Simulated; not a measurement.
# BAs under a change: uniaxial strain ε_zz = −0.50 %

Consider BAs in the zinc blende structure (space group F-43m, No. 216; a = 4.7839 Å). Axes: x, y, z lie along the cube axes.

Perturbation: uniaxial strain ε_zz = −0.50 %, all other strain components held at zero; the atoms relax in the strained cell.

Level of theory: r2SCAN, PAW, 500 eV (no spin-orbit coupling). Γ-centred 12×12×12 mesh, Fermi–Dirac width 0.05 eV.

```json
[
 {"quantity": "volume per atom", "base": "13.69 Å³", "changed": "13.62 Å³", "shift": "-0.07 Å³"},
 {"quantity": "space group", "base": "F-43m (No. 216)", "changed": "I-4m2 (No. 119)", "shift": "–"},
 {"quantity": "shortest interatomic distance", "base": "2.071 Å", "changed": "2.068 Å", "shift": "-0.003 Å"},
 {"quantity": "energy relative to the base (free energy F)", "base": "0 meV/atom", "changed": "+0.3 meV/atom", "shift": "+0.3 meV/atom"},
 {"quantity": "pressure (mean of the normal stresses, compression positive)", "base": "0.00 GPa", "changed": "0.71 GPa", "shift": "+0.71 GPa"},
 {"quantity": "band gap", "base": "1.38 eV", "changed": "1.29 eV", "shift": "-0.085 eV"},
 {"quantity": "gap character", "base": "–", "changed": "indirect, Γ → Γ–M (82 % along)", "shift": "–"},
 {"quantity": "smallest direct gap", "base": "3.44 eV", "changed": "3.38 eV", "shift": "-0.052 eV"},
 {"quantity": "electron mass", "base": "1.1 mₑ along k, 0.21 mₑ across (off the special points)", "changed": "1.0 mₑ along k, 0.21 mₑ across (off the special points)", "shift": "–"},
 {"quantity": "valence-band top at Γ (three highest levels, from the VBM)", "base": "0.00, 0.00, 0.00 eV", "changed": "0.00, -0.05, -0.05 eV", "shift": "–"},
 {"quantity": "valley order (the lowest conduction-band minima on the path, energy above the VBM, named in the base's zone)", "base": "a point along ⟨100⟩, about 1.0 Å⁻¹ from Γ 1.38 eV", "changed": "a point along [001], about 1.1 Å⁻¹ from Γ 1.29 eV; a point along [100], about 1.1 Å⁻¹ from Γ 1.36 eV", "shift": "–"},
 {"quantity": "stress (xx, yy, zz, yz, xz, xy; compression positive)", "base": "–", "changed": "(0.34, 0.34, 1.46, 0.00, 0.00, 0.00) GPa", "shift": "–"}
]
```

Final structure:

```yaml
crystal:
  lattice:
    - [0.00000, 2.39193, 2.37997]
    - [2.39193, 0.00000, 2.37997]
    - [2.39193, 2.39193, 0.00000]
  atoms:
    - { symbol: B, position: [0.00000, 0.00000, 0.00000] }
    - { symbol: As, position: [0.25000, 0.25000, 0.25000] }
```

Effective masses come from finite differences of ±0.01 Å⁻¹. Along k means along the line from Γ to the band edge. Valley positions and gaps are read at the points of a coarse k-path, so the step from 1.0 to 1.1 Å⁻¹ is not a resolved move of the valley. Stability against distortions was not tested. k-point labels follow each cell's own Brillouin zone.
